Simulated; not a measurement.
**Thickness series in NaI**

The reference is NaI in the rock salt structure (space group Fm-3m, No. 225; a = 6.529 Å). Axes: x, y, z lie along the cube axes.

Free-standing slabs (2 atom(s) a layer) normal to the z axis with 15 Å of vacuum; in-plane cell held at bulk.

Computed with PBE/PAW, no spin-orbit coupling.

Notes on the quantities. excess energy per area of both faces: slab less bulk energy over the cell's area: twice a surface energy; layer's space group: with vacuum.

```json
[
 {"change": "base", "gap character": "–", "thickness between the outermost nuclei": "–", "excess energy per area of both faces": "–", "layer's space group": "–", "band gap": "3.58 eV"},
 {"change": "1 layer", "gap character": "indirect, M → Γ", "thickness between the outermost nuclei": "–", "excess energy per area of both faces": "–", "layer's space group": "P4/mmm (No. 123)", "band gap": "[?]"},
 {"change": "2 layers", "gap character": "[?]", "thickness between the outermost nuclei": "3.48 Å", "excess energy per area of both faces": "0.16 J/m²", "layer's space group": "P4/nmm (No. 129)", "band gap": "3.82 eV"},
 {"change": "3 layers", "gap character": "direct at Γ", "thickness between the outermost nuclei": "6.65 Å", "excess energy per area of both faces": "0.18 J/m²", "layer's space group": "P4/mmm (No. 123)", "band gap": "3.72 eV"},
 {"change": "4 layers", "gap character": "direct at Γ", "thickness between the outermost nuclei": "9.95 Å", "excess energy per area of both faces": "0.18 J/m²", "layer's space group": "P4/nmm (No. 129)", "band gap": "3.70 eV"},
 {"change": "5 layers", "gap character": "direct at Γ", "thickness between the outermost nuclei": "13.20 Å", "excess energy per area of both faces": "0.18 J/m²", "layer's space group": "P4/mmm (No. 123)", "band gap": "3.66 eV"},
 {"change": "6 layers", "gap character": "direct at Γ", "thickness between the outermost nuclei": "16.47 Å", "excess energy per area of both faces": "0.18 J/m²", "layer's space group": "P4/nmm (No. 129)", "band gap": "[?]"},
 {"change": "7 layers", "gap character": "direct at Γ", "thickness between the outermost nuclei": "19.74 Å", "excess energy per area of both faces": "0.18 J/m²", "layer's space group": "P4/mmm (No. 123)", "band gap": "[?]"}
]
```

What belongs in the blanks?


- 1 layer, band gap: 3.64 eV
- 2 layers, gap character: indirect, from a point between Γ and X → Γ (the highest filled level found is at k = (0, 0.286, 0), a point of the 7 × 7 k-mesh, so the true maximum is only located to within the mesh spacing)
- 6 layers, band gap: 3.65 eV
- 7 layers, band gap: 3.63 eV

The excess energy carries the mismatch between the slab's and the bulk's meshes. Spin-orbit coupling, missing from the scalar runs, can matter with I. Whether these cells are dynamically stable was not tested. k-point labels follow each cell's own Brillouin zone.
